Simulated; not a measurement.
Formation energy of the bound charge states of B_Si+V_C in metastable 2H silicon carbide (start: the Si site; C 1.89 Å away; 96-site cell, 2×2×2 shifted sampling) against the Fermi level, C-rich (Δμ(C) = 0.00 eV, Δμ(Si) = -0.40 eV, Δμ(B) = -0.13 eV, bounded by B4C (Cm); only phases computed here count, gases as isolated molecules at 0 K). All values below come from PBE, PAW (plane waves to 420 eV).

Cell and caveats: 96-site cell; 2×2×2 shifted k-points; host gap 2.31 eV; charged states image-corrected; not converged in cell size; flagged in the runs: a host whose relaxation on this sampling wasn't shown to rest.

Left out: charge +2 (carrier in host band states). Negative charges weren't run, so one of them may lie lower than the neutral state in the upper gap.

```
E_F − E_VBM (eV)  q = +1  q = 0
----------------  ------  -----
0.00                2.46   4.01
0.29                2.75   4.01
0.58                3.04   4.01
0.87                3.32   4.01
1.15                3.61   4.01
1.44                3.90   4.01
1.73                4.19   4.01
2.02                4.48   4.01
2.31                4.77   4.01
```

Crossing of the two lines shown: (+1/0) at 1.55 eV.
